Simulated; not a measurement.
Here is the system:

```
CELL_PARAMETERS angstrom
      4.56539     0.00502     0.01003
     -2.27835     3.88529     0.00288
      0.01552     0.01411     6.91142
ATOMIC_POSITIONS crystal
  Pb 0.00000 0.00000 0.00000
  I  0.33337 0.66886 0.27241
  I  0.66663 0.33114 0.72759
```

No spin polarisation.

All numbers come from r2SCAN+rVV10, PAW, 500 eV (no spin-orbit coupling). k-mesh 8×8×5 (Γ-centred); smearing 0.05 eV (Fermi–Dirac).

Q: Estimate the electron mass.

A: 0.22 mₑ along x, 0.25 mₑ along y, 1.2 mₑ along z (at A).

Q: What band gap does the calculation give?

A: 2.49 eV.

With I and Pb present, leaving out spin-orbit coupling can change the band edges. The cells carry an imposed strain or load. Effective masses come from finite differences of ±0.01 Å⁻¹. No phonon test of stability was made. The cell was made from PbI$_{2}$ in the CdI2 type structure (space group P-3m1, No. 164) by this change: strain tensor (xx, yy, zz, yz, xz, xy) = (+0.12, −1.55, −2.02, +0.20, +0.22, +0.11) %.
